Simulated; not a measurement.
zinc blende AlP, (111) cell, strained to GaAs (held in plane at the lattice of GaAs): strain +4.32 and +4.32 % in plane, -2.06 % along the normal after relaxing.

```xyz
6
Lattice="4.0631 0.0000 0.0000 -2.0315 3.5187 0.0000 0.0000 0.0000 9.3438" Properties=species:S:1:pos:R:3 pbc="T T T"
Al     0.0000     0.0000    -0.0257
P      0.0000     0.0000     2.3617
Al     0.0000     2.3458     3.0889
P      0.0000     2.3458     5.4762
Al     2.0315     1.1729     6.2035
P      2.0315     1.1729     8.5908
```

Levels used, each named beside its values: PBE (plane waves to 420 eV, PAW); PBE with spin-orbit coupling (plane waves to 420 eV, PAW); HSE06 (plane waves to 420 eV, PAW); HSE06 with spin-orbit coupling (plane waves to 420 eV, PAW). Geometries and values that name no level are of the first. Values not marked SOC have no spin–orbit coupling; PBE gaps are too small against experiment. Its k-point mesh 9×9×4, Fermi–Dirac width 0.01 eV. HSE06 ran on meshes of its own (6×6×2); its edges and gaps are taken over the mesh and over extra points off it, mostly where PBE has its edges.

All levels ran on one geometry.

```csv
level,mesh,gap (eV),valence edge over the mean potential (eV),conduction edge (eV)
PBE,9×9×4,1.39,2.47,3.86
HSE06,6×6×2,2.06,2.01,4.07
PBE+SOC,9×9×4,1.39,2.47,3.86
HSE06+SOC,6×6×2,2.06,2.01,4.07
```
